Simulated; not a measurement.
CrF₂ (P2₁/c, No. 14), treated with PBEsol (plane waves, PAW).

Numerical settings: plane-wave cutoff 500 eV, 14×8×8 k mesh (along the axes of the cell as run), gaussian smearing 0.02 eV, spin-polarised start, scalar-relativistic PAW data made under PBE.

Cell (relaxed at this level):

```yaml
crystal:
  lattice:
    - [3.57999, 0.00000, 0.07376]
    - [0.00000, 4.62748, 0.00000]
    - [-2.86405, 0.00000, 4.64708]
  atoms:
    - { symbol: Cr, position: [0.00000, 0.50000, 0.50000] }
    - { symbol: Cr, position: [0.00000, 0.00000, 0.00000] }
    - { symbol: F, position: [0.24055, 0.19629, 0.79049] }
    - { symbol: F, position: [0.75945, 0.80371, 0.20951] }
    - { symbol: F, position: [0.75945, 0.69629, 0.70951] }
    - { symbol: F, position: [0.24055, 0.30371, 0.29049] }
```

Task: What does this level give for the band gap?

Result: 
* **band gap**: 0.79 eV (on the SCF k mesh)

Note: the magnetic order was assumed, not searched for or taken from measurement.

The computed numbers hold no vibrational or temperature effects.

Computing time: around 19 core-minutes (rough).
